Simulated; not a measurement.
## NaF: band gap against strain

NaF (rock salt, Fm-3m, 12.988 Å³/atom at rest) under an equal strain ε in the (001) plane with the normal axis free, as in a coherent film. PBE in a plane-wave DFT program (PAW, default set), 420 eV, 12×12×12 Γ-centred mesh, Fermi-Dirac smearing 0.05 eV; ions are relaxed within the symmetry of each cell. Gaps are the smallest over the k-mesh and a band path, without spin-orbit coupling; in all rows the valence edge lies at Γ and the conduction edge at Γ.

Here s stands for strain and Eg for gap.

| strain (%) | gap (eV) |
|---|---|
| -3.00 | ? |
| -1.50 | 6.203 |
| -1.00 | 6.165 |
| -0.50 | 6.126 |
| 0.00 | 6.087 |

Q: Fit Eg against s with a straight line, and predict the withheld value at s = -3.00.

A: Means: s -0.75000, Eg 6.1452. About the means, the sum of products is -0.096750 and the sum of squares of s is 1.2500; the slope is their ratio. Least squares gives Eg = 6.0872 - 0.07740·s. Residuals (row less fit): -0.0003, 0.0004, 0.0001, -0.0002; standard error 0.0004 (degrees of freedom: 2). Over these rows the gap moves by -7.7 ± 0.03 eV per unit strain. At the withheld row, Eg = 6.0872 - 0.07740 × (-3.0) = 6.3194 eV. The calculation gives 6.322 eV, 0.0026 eV above the prediction (1.1 % of the range of Eg in the table). The row lies outside the fitted rows, so this is an extrapolation. The fitted rows scatter only by rounding.

One order more, fitted to all 7 runs of the series, follows each within 0.001, so the miss is the next term of a smooth law. Rows are the converged runs of the series near zero and its far end; series whose fitted rows scatter by over a few per cent of the range, as at a crossing or softening among them, aren't shown in this form. Most that stay on the fit to the last digits aren't either.
